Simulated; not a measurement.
# Response to strain in FeS2

Consider FeS2 (space group Pnnm, No. 58; a = 4.3675 Å, b = 5.3332 Å, c = 3.3445 Å; non-magnetic). Axes: x, y, z lie along a, b, c of the conventional cell.

Strains are applied to the cell and any free atomic positions relax; under biaxial strain the out-of-plane vector relaxes too.

Calculations: PBEsol (plane waves to 420 eV, PAW, without spin-orbit coupling), earlier PAW set.

Notes on the quantities. pressure: mean of the normal stresses, compression positive.

```json
[
 {"change": "base", "gap character": "indirect, k = (3/8, 0, 0) in the run's primitive reciprocal basis → T", "band gap": "0.91 eV", "smallest direct gap": "1.23 eV", "volume per atom": "12.98 Å³", "pressure": "0.00 GPa"},
 {"change": "biaxial strain −1.07 %, plane normal [001], relaxed out of plane", "gap character": "indirect, k = (3/8, 0, 0) in the run's primitive reciprocal basis → T", "band gap": "1.01 eV", "smallest direct gap": "1.29 eV", "volume per atom": "12.78 Å³", "pressure": "2.87 GPa"},
 {"change": "biaxial strain +3.21 %, plane normal [001], relaxed out of plane", "gap character": "–", "band gap": "0.63 eV", "smallest direct gap": "0.96 eV", "volume per atom": "13.61 Å³", "pressure": "-7.01 GPa"},
 {"change": "isotropic strain −5.34 %", "gap character": "indirect, k = (3/8, 0, 0) in the run's primitive reciprocal basis → Γ", "band gap": "1.10 eV", "smallest direct gap": "1.37 eV", "volume per atom": "11.01 Å³", "pressure": "41.99 GPa"},
 {"change": "isotropic strain +0.74 %", "gap character": "indirect, k = (3/8, 0, 0) in the run's primitive reciprocal basis → T", "band gap": "0.87 eV", "smallest direct gap": "1.18 eV", "volume per atom": "13.27 Å³", "pressure": "-3.64 GPa"},
 {"change": "tensor shear ε_xy = −2.93 %", "gap character": "indirect, Y₂–Γ (22 % along) → D", "band gap": "0.86 eV", "smallest direct gap": "1.09 eV", "volume per atom": "12.97 Å³", "pressure": "0.72 GPa"},
 {"change": "tensor shear ε_xy = +0.28 %", "gap character": "indirect, Y₂–Γ (22 % along) → D", "band gap": "0.90 eV", "smallest direct gap": "1.22 eV", "volume per atom": "12.98 Å³", "pressure": "0.01 GPa"}
]
```

No phonon test of stability was made. Seeded moments were not kept for the base. The final runs are not spin-polarised. Labels are those of the standard path for the cell's own space group.

The program is a code for electronic structure.
